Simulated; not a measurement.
# Defect calculation: H interstitial started on O in rutile GeO2

Calculation: PBE, PAW (plane waves to 420 eV). The supercell holds 72 host sites (2×2×3 repeats of the unit cell), with a 2×2×2 shifted k-point sampling for the final energies. Site at the start: bound to O, open side. Charged cells carry a point-charge image correction with potential alignment at far atoms. Dielectric constants: PBE linear response of the host. A cell of this size leaves errors of a few tenths of an eV.  Spin–orbit coupling is left out. Each state is the lowest found from its start.

The name describes the start; the neighbours show where the added atom ended.

| charge | moment (μB) | largest move off a lattice site (Å) | neighbours of the added atom at the end (Å) | image correction with alignment (eV) |
|---|---|---|---|---|
| +1 | not spin-polarised | 0.19 | O 1.00, O 1.97, O 2.17, O 2.17 | 0.17 |
| 0* | quenched | 0.18 | O 1.00, O 1.97, O 2.17, O 2.17 | – |
| −1* | not spin-polarised | 0.19 | O 1.00, O 1.97, O 2.17, O 2.17 | – |

* At this level the carrier isn't localised at the defect: at charge 0 electrons occupy the conduction band; at charge −1 electrons occupy the conduction band. Such a state is shallow or no state of the defect, and this cell gives it no level.

Starting moments that weren't kept: charge 0 began with 1 μB and ended with 0.0.

No other site or start that was run ended lower by more than 0.1 eV.

Flagged in the runs: a host whose relaxation on this sampling wasn't shown to rest, a strain field that reaches the edge of the cell.
